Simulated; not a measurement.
## A computed series for ZrS2: pressure series

Consider ZrS2 in the CdI2 type structure (space group P-3m1, No. 164; a = 3.6348 Å, c = 5.7202 Å; layered, stacked along the Cartesian z axis).

Cell and atoms are relaxed at each pressure.

All numbers come from PBE-D3(BJ) (PAW; 420 eV plane waves; without spin-orbit coupling).

Task: Only one of these keeps a band gap. Which?
A) pressure 30 GPa
B) pressure 15 GPa
C) pressure 22.5 GPa
D) pressure 2.1 GPa
E) pressure 9 GPa

Result: D, pressure 2.1 GPa. Computed: pressure 15 GPa: zero; pressure 22.5 GPa: zero; pressure 30 GPa: zero; pressure 9 GPa: zero; pressure 2.1 GPa: 0.40 eV

The mesh was chosen for an insulator and is coarse for the gapless case. Load acts through the strain it causes; cell and atoms are relaxed under it. Whether these cells are dynamically stable was not tested. Competing high-pressure phases were not computed. All final runs are without spin polarisation. The zero or small gap of ZrS2 under pressure 15 GPa, ZrS2 under pressure 22.5 GPa and ZrS2 under pressure 9 GPa can change with the level of theory.
